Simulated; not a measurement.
**Response to strain in HfO2**

Take HfO$_{2}$ in the fluorite structure (space group Fm-3m, No. 225; a = 5.0438 Å) as the base. Axes: x, y, z lie along the cube axes.

Strains are applied to the cell and any free atomic positions relax.

The values are results of PBEsol/PAW, spin-orbit coupling left out, not measurements.

Notes on the quantities. energy relative to the base: free energy F.

| uniaxial strain ε_zz (%) | energy relative to the base (meV/atom) |
|---|---|
| 0 | 0.0 |
| 0.5 | 0.5 |
| 1 | 1.9 |
| 1.5 | ? |
| 2 | 7.5 |
| 2.5 | 11.6 |
| 3 | 16.6 |

### Question
Fit ΔE = Aε² + Bε³ (ε in %) to the rows shown and predict the withheld row.

### Answer
Least squares on the printed values gives A = 1.93 and B = -0.029 meV/atom (largest residual 0.0 meV/atom); this predicts 4.2 meV/atom, and the run gives 4.3 meV/atom, in agreement.

No phonon test of stability was made. This is not the structure that HfO2 has at room temperature and ambient pressure.
